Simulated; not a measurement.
Starting structure for Ag on the 1x1 (0001) surface of hcp Ru, one in a 2x2 cell, started at the site 'hollow Ru-Ru-Ru over Ru at depth 2.1 Å'.

```xyz
17
Lattice="5.4428 0.0000 0.0000 -2.7214 4.7136 0.0000 0.0000 0.0000 25.5000" Properties=species:S:1:pos:R:3 pbc="T T T"
Ru     1.3607     0.7856     9.5965
Ru     0.0000     3.1424     9.5965
Ru     4.0821     0.7856     9.5965
Ru     2.7214     3.1424     9.5965
Ru     0.0000     1.5712    11.6704
Ru    -1.3607     3.9280    11.6704
Ru     2.7214     1.5712    11.6704
Ru     1.3607     3.9280    11.6704
Ru     1.3607     0.7856    13.8296
Ru     0.0000     3.1424    13.8296
Ru     4.0821     0.7856    13.8296
Ru     2.7214     3.1424    13.8296
Ru     0.0000     1.5712    15.9035
Ru    -1.3607     3.9280    15.9035
Ru     2.7214     1.5712    15.9035
Ru     1.3607     3.9280    15.9035
Ag     1.3607     0.7856    18.4435
```

Calculation: PBE (plane waves to 420 eV, PAW).

Set-up: 17 atoms, 6.3 Å thick at the start under the adsorbate (thin: gaps and levels are the slab's own); mesh 6x6x1; 0.1 eV smearing; dipole correction on; 8 atoms held, the rest relaxed; symmetry of the start imposed; no spin, no spin-orbit, no U, no dispersion correction. Held atoms (counted from 1): 1, 2, 3, 4, 5, 6, 7, 8.

Q: Which atoms move most when this structure relaxes, how far, and what energy is gained?

A: the energy falls by 0.18 eV. At the end it is bonded to 3 Ru. In PBE it is, or lies within 0.03 eV of, the lowest of the starts that converged. Moves over a fifth of the largest (Å, atoms counted from 1):

| atom | Δx | Δy | Δz |
|---|---|---|---|
| Ag17 | 0.00 | 0.00 | -0.28 |

Path of the relaxation:

```json
[
 {"step": "1", "E − E_final (eV)": "0.180", "largest force component (eV/Å)": "1.140"},
 {"step": "2", "E − E_final (eV)": "0.020", "largest force component (eV/Å)": "0.448"},
 {"step": "3", "E − E_final (eV)": "0.010", "largest force component (eV/Å)": "0.361"},
 {"step": "5", "E − E_final (eV)": "0.001", "largest force component (eV/Å)": "0.061"},
 {"step": "6", "E − E_final (eV)": "0.000", "largest force component (eV/Å)": "0.033"},
 {"step": "7", "E − E_final (eV)": "0.000", "largest force component (eV/Å)": "0.002"}
]
```
